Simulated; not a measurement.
Smallest direct gap on the k points sampled of stishovite (SiO2) at several levels of theory

No measured value is used here.

| level (code) | value (eV) |
|---|---|
| LDA | 5.60 |
| BLYP | ? |
| PBE | 5.62 |
| PBEsol | ? |
| RPBE | 5.69 |
| r²SCAN | ? |
| B3LYP (VWN-RPA form) | 8.09 |
| HSE06 | ? |
| r²SCAN0 | 9.14 |
| G0W0@HSE06 | 9.63 |
| G0W0@PBE | 8.78 |
| G0W0@PBEsol | 8.78 |

Q: Some entries are withheld; supply them.

A: 
- BLYP, value (eV): 5.78
- PBEsol, value (eV): 5.57
- r²SCAN, value (eV): 6.58
- HSE06, value (eV): 7.73

Computed values are for a static lattice.  G0W0@HSE06: GW on a hybrid start was not checked against another program. Values are at the measured cell (atoms relaxed with PBEsol), except G0W0@PBEsol, which is at another, slightly larger measured cell with its published atomic positions. Cutoffs and k meshes differ between the levels. The program's density-functional and Hartree–Fock values are scalar-relativistic unless marked +SOC, with PAW data made under PBE.
